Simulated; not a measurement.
## Response to strain in BeS

The parent structure is BeS in the zinc blende structure (space group F-43m, No. 216; a = 4.876 Å). Axes: x, y, z lie along the cube axes.

Strains are applied to the cell and any free atomic positions relax; under biaxial strain the out-of-plane vector relaxes too; under stress the whole cell relaxes.

The values are results of PBE (plane waves to 420 eV, PAW, no SOC), earlier PAW set, not measurements.

Candidates:
(a) biaxial strain +0.68 %, plane normal [001], relaxed out of plane
(b) strain tensor (xx, yy, zz, yz, xz, xy) = (+0.53, +0.75, −0.02, +0.44, +2.28, +0.09) %
(c) uniaxial strain ε_xx = −1.09 %
(d) tensor shear ε_xy = −2.97 %
(e) uniaxial stress, 8 GPa tension along z

Before the change:

- Smallest direct gap: 5.61 eV

Q: Order them by smallest direct gap, lowest first.

A: (d) tensor shear ε_xy = −2.97 % (4.94 eV), (b) strain tensor (xx, yy, zz, yz, xz, xy) = (+0.53, +0.75, −0.02, +0.44, +2.28, +0.09) % (5.04 eV), (e) uniaxial stress, 8 GPa tension along z (5.30 eV), (a) biaxial strain +0.68 %, plane normal [001], relaxed out of plane (5.57 eV), (c) uniaxial strain ε_xx = −1.09 % (5.61 eV)

Stability under load was not tested beyond the relaxation.

The program is a code for electronic structure.
